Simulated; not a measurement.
Input:

```
CELL_PARAMETERS angstrom
      0.00000     3.10889     3.12444
      3.10889     0.00000     3.12444
      3.10889     3.10889     0.00000
ATOMIC_POSITIONS crystal
  Pb 0.00000 0.00000 0.00000
  Se 0.50000 0.50000 0.50000
```

No spin polarisation.

Computed with PBE (PAW; 420 eV plane waves; scalar-relativistic without spin-orbit coupling). k-mesh 9×9×9 (Γ-centred); smearing 0.05 eV (Fermi–Dirac).

Q: Predict the electron mass and pressure.

A: The electron mass comes out as 0.16 mₑ along k, 0.12 mₑ across (at L) and the pressure (mean of the normal stresses, compression positive) is -0.24 GPa.

Spin-orbit coupling, missing from the scalar runs, can matter with Pb. The levels and masses belong to the bands next to the band gap. The cells carry an imposed strain or load. Masses are band curvatures over ±0.01 Å⁻¹ around the edge. Along k means along the line from Γ to the band edge. Whether these cells are dynamically stable was not tested. The cell was made from PbSe in the rock salt structure (space group Fm-3m, No. 225) by this change: uniaxial strain ε_zz = +0.50 %.
